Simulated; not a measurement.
Step 11 of a relaxation of a melt-quenched model of amorphous silicon (Si₄₈). It is a model cell: composition and starting density were chosen by hand, and all elements were melted together.

```
CELL_PARAMETERS angstrom
      9.27703     0.35431     0.13106
      0.35431    10.40721     0.44172
      0.13106     0.44172    10.32578
ATOMIC_POSITIONS crystal
  Si 0.09403 0.54117 0.42220
  Si 0.63126 0.20032 0.10231
  Si 0.85781 0.64514 0.81243
  Si 0.73192 0.99977 0.79288
  Si 0.63104 0.79077 0.78865
  Si 0.34715 0.19098 0.87082
  Si 0.16823 0.95507 0.09849
  Si 0.58764 0.55850 0.27956
  Si 0.19258 0.02766 0.88064
  Si 0.55403 0.06334 0.95230
  Si 0.54623 0.86670 0.10080
  Si 0.59544 0.90392 0.31924
  Si 0.21533 0.12491 0.22821
  Si 0.11046 0.33798 0.55678
  Si 0.38225 0.85666 0.84282
  Si 0.85836 0.63108 0.03379
  Si 0.92697 0.95404 0.16862
  Si 0.85458 0.17568 0.20912
  Si 0.75133 0.48422 0.71153
  Si 0.58618 0.65368 0.62870
  Si 0.27861 0.35063 0.01364
  Si 0.26006 0.77086 0.67995
  Si 0.05366 0.12154 0.54468
  Si 0.26610 0.61108 0.25465
  Si 0.79820 0.86351 0.00605
  Si 0.01166 0.79187 0.71479
  Si 0.84409 0.81103 0.33747
  Si 0.34292 0.40735 0.57318
  Si 0.62498 0.34904 0.87695
  Si 0.48901 0.08719 0.41261
  Si 0.37146 0.57055 0.71352
  Si 0.83060 0.57831 0.33480
  Si 0.41155 0.25766 0.20674
  Si 0.98567 0.01825 0.74898
  Si 0.25879 0.79610 0.44894
  Si 0.03621 0.52407 0.18078
  Si 0.24888 0.01969 0.43571
  Si 0.32110 0.76686 0.06615
  Si 0.01603 0.75084 0.49559
  Si 0.83621 0.20710 0.44274
  Si 0.64391 0.11693 0.57985
  Si 0.86627 0.41846 0.52198
  Si 0.59877 0.62743 0.05532
  Si 0.05577 0.30150 0.14378
  Si 0.43599 0.51009 0.92893
  Si 0.50220 0.26650 0.70205
  Si 0.41021 0.42305 0.34610
  Si 0.50313 0.72036 0.42043
```

Calculation: PBE, scalar-relativistic without spin-orbit coupling (plane waves to 420 eV, PAW). Sampling: one k-point at (1/4, 1/4, 1/4); Fermi-Dirac width 0.05 eV; no spin polarisation.

Question: Give the forces on the atoms.

Answer: 
```json
[
 {"atom": "Si1", "Fx": "-0.04", "Fy": "0.10", "Fz": "0.21"},
 {"atom": "Si2", "Fx": "0.26", "Fy": "0.52", "Fz": "-0.90"},
 {"atom": "Si3", "Fx": "0.01", "Fy": "0.04", "Fz": "-0.05"},
 {"atom": "Si4", "Fx": "-0.06", "Fy": "-0.13", "Fz": "-0.02"},
 {"atom": "Si5", "Fx": "0.37", "Fy": "0.09", "Fz": "-0.06"},
 {"atom": "Si6", "Fx": "0.05", "Fy": "0.18", "Fz": "-0.06"},
 {"atom": "Si7", "Fx": "-0.04", "Fy": "0.09", "Fz": "0.03"},
 {"atom": "Si8", "Fx": "0.12", "Fy": "0.03", "Fz": "-0.07"},
 {"atom": "Si9", "Fx": "-0.20", "Fy": "-0.24", "Fz": "-0.16"},
 {"atom": "Si10", "Fx": "0.08", "Fy": "-0.23", "Fz": "0.36"},
 {"atom": "Si11", "Fx": "0.12", "Fy": "0.06", "Fz": "-0.15"},
 {"atom": "Si12", "Fx": "0.46", "Fy": "-0.17", "Fz": "0.12"},
 {"atom": "Si13", "Fx": "-0.01", "Fy": "-0.05", "Fz": "-0.04"},
 {"atom": "Si14", "Fx": "-0.03", "Fy": "-0.09", "Fz": "0.08"},
 {"atom": "Si15", "Fx": "-0.34", "Fy": "0.07", "Fz": "0.18"},
 {"atom": "Si16", "Fx": "0.02", "Fy": "0.17", "Fz": "0.11"},
 {"atom": "Si17", "Fx": "0.00", "Fy": "-0.01", "Fz": "-0.08"},
 {"atom": "Si18", "Fx": "-0.13", "Fy": "0.00", "Fz": "-0.04"},
 {"atom": "Si19", "Fx": "0.08", "Fy": "0.06", "Fz": "0.11"},
 {"atom": "Si20", "Fx": "-0.13", "Fy": "-0.07", "Fz": "0.04"},
 {"atom": "Si21", "Fx": "-0.03", "Fy": "-0.13", "Fz": "0.19"},
 {"atom": "Si22", "Fx": "-0.08", "Fy": "-0.10", "Fz": "0.10"},
 {"atom": "Si23", "Fx": "0.00", "Fy": "0.05", "Fz": "-0.01"},
 {"atom": "Si24", "Fx": "-0.33", "Fy": "-0.06", "Fz": "-0.29"},
 {"atom": "Si25", "Fx": "-0.07", "Fy": "-0.14", "Fz": "0.18"},
 {"atom": "Si26", "Fx": "-0.15", "Fy": "0.09", "Fz": "0.03"},
 {"atom": "Si27", "Fx": "-0.41", "Fy": "0.07", "Fz": "-0.03"},
 {"atom": "Si28", "Fx": "0.03", "Fy": "0.00", "Fz": "-0.04"},
 {"atom": "Si29", "Fx": "-0.04", "Fy": "0.16", "Fz": "0.08"},
 {"atom": "Si30", "Fx": "0.03", "Fy": "0.11", "Fz": "0.10"},
 {"atom": "Si31", "Fx": "0.12", "Fy": "-0.03", "Fz": "-0.06"},
 {"atom": "Si32", "Fx": "0.22", "Fy": "0.02", "Fz": "0.01"},
 {"atom": "Si33", "Fx": "0.17", "Fy": "-0.18", "Fz": "0.11"},
 {"atom": "Si34", "Fx": "0.06", "Fy": "-0.06", "Fz": "-0.02"},
 {"atom": "Si35", "Fx": "0.10", "Fy": "-0.13", "Fz": "-0.09"},
 {"atom": "Si36", "Fx": "-0.10", "Fy": "-0.10", "Fz": "0.05"},
 {"atom": "Si37", "Fx": "0.07", "Fy": "0.12", "Fz": "-0.04"},
 {"atom": "Si38", "Fx": "0.00", "Fy": "0.12", "Fz": "0.14"},
 {"atom": "Si39", "Fx": "-0.07", "Fy": "-0.04", "Fz": "0.13"},
 {"atom": "Si40", "Fx": "-0.08", "Fy": "-0.01", "Fz": "0.00"},
 {"atom": "Si41", "Fx": "-0.06", "Fy": "0.02", "Fz": "0.01"},
 {"atom": "Si42", "Fx": "0.05", "Fy": "-0.11", "Fz": "-0.05"},
 {"atom": "Si43", "Fx": "0.04", "Fy": "0.06", "Fz": "0.00"},
 {"atom": "Si44", "Fx": "0.22", "Fy": "-0.06", "Fz": "0.02"},
 {"atom": "Si45", "Fx": "0.07", "Fy": "-0.04", "Fz": "-0.02"},
 {"atom": "Si46", "Fx": "-0.02", "Fy": "-0.20", "Fz": "0.05"},
 {"atom": "Si47", "Fx": "-0.19", "Fy": "0.10", "Fz": "-0.09"},
 {"atom": "Si48", "Fx": "-0.12", "Fy": "0.03", "Fz": "-0.10"}
]
```
(forces in eV/Å)
